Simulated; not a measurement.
Results of r²SCAN (PAW) for CuCrO2 (model structure, started from the delafossite type, R-3m, No. 166, 4 atoms in the cell).

Run with plane-wave cutoff 560 eV, 14×14×14 k mesh, Fermi–Dirac smearing 0.01 eV, spin-polarised with parallel moments, scalar-relativistic PAW data made under PBE.

Cell (relaxed at this level):

```yaml
crystal:
  lattice:
    - [1.49175, 0.86126, 5.66648]
    - [-1.49175, 0.86126, 5.66648]
    - [0.00000, -1.72253, 5.66648]
  atoms:
    - { symbol: Cu, position: [0.00000, 0.00000, 0.00000] }
    - { symbol: Cr, position: [0.50000, 0.50000, 0.50000], spin: 3.0 }
    - { symbol: O, position: [0.10797, 0.10797, 0.10797] }
    - { symbol: O, position: [0.89203, 0.89203, 0.89203] }
```

Q: Predict the band gap, Γ–Γ gap and bulk modulus.

A: 
* **band gap**: 1.74 eV (on the SCF k mesh)
* **Γ–Γ gap**: 3.25 eV
* **bulk modulus**: 169 GPa

Note: the magnetic order was assumed, not searched for or taken from measurement; the bulk modulus is −V dP/dV from two relaxed cells at ±2 % in volume; the relaxation could raise the start's symmetry but not lower it, so the cell can be a saddle point; without U or exact exchange, gaps and moments of open d shells tend to come out too small.

Spins in the cell block are starting values.

Computing time: roughly 12 core-minutes.

A model structure was made by putting elements into a prototype or built by hand; it is no filed structure, need not be a known phase, and can be a saddle point held by its symmetry.
